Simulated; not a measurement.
**Ni, response to strain and stress**

The reference is Ni in the fcc (Cu type) structure (space group Fm-3m, No. 225; a = 3.521 Å; ferromagnetic; relaxed with 0.1 eV smearing). Axes: x, y, z lie along the cube axes.

Strains are applied to the cell and any free atomic positions relax; under biaxial strain the out-of-plane vector relaxes too; under stress the whole cell relaxes.

Computed with an electronic-structure code, PBE, PAW, cutoff 420 eV, scalar-relativistic without spin-orbit coupling, earlier PAW set.

Candidates:
(a) uniaxial stress, 2 GPa compression along z
(b) biaxial strain +2.61 %, plane normal [001], relaxed out of plane
(c) uniaxial strain ε_zz = −0.48 %
(d) biaxial strain +0.93 %, plane normal [111], relaxed out of plane

Notes on the quantities. energy relative to the base: free energy F.

### Question
Order them by energy relative to the base, highest first.

### Answer
(b) biaxial strain +2.61 %, plane normal [001], relaxed out of plane (+10 meV/atom), (d) biaxial strain +0.93 %, plane normal [111], relaxed out of plane (+2.4 meV/atom), (a) uniaxial stress, 2 GPa compression along z (+0.9 meV/atom), (c) uniaxial strain ε_zz = −0.48 % (+0.2 meV/atom)

Other magnetic orders, which the real material may have, were not ruled out. Stability under load was not tested beyond the relaxation.
